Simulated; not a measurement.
Take WC (space group P-6m2, No. 187; a = 2.9131 Å, c = 2.8358 Å; relaxed with 0.1 eV smearing) as the base. Axes: x lies along a and z along c of the hexagonal cell.

Calculations: r2SCAN, without spin-orbit coupling, earlier PAW set.

Strains are applied to the cell and any free atomic positions relax; under biaxial strain the out-of-plane vector relaxes too.

One change was made to it. Results:

| quantity | base | after |
|---|---|---|
| volume per atom | 10.42 Å³ | 10.56 Å³ |
| pressure (mean of the normal stresses, compression positive) | 0.0 GPa | -4.7 GPa |

Question: What was done to the base?
A) isotropic strain +2.09 %
B) isotropic strain +1.33 %
C) biaxial strain −1.61 %, plane normal [001], relaxed out of plane
D) biaxial strain +0.79 %, plane normal [001], relaxed out of plane

Answer: D, biaxial strain +0.79 %, plane normal [001], relaxed out of plane. For comparison, the pressure in the other runs: isotropic strain +2.09 % gives -22.1 GPa; biaxial strain −1.61 %, plane normal [001], relaxed out of plane gives 10.5 GPa; isotropic strain +1.33 % gives -14.8 GPa.

Whether these cells are dynamically stable was not tested. All final runs are without spin polarisation.
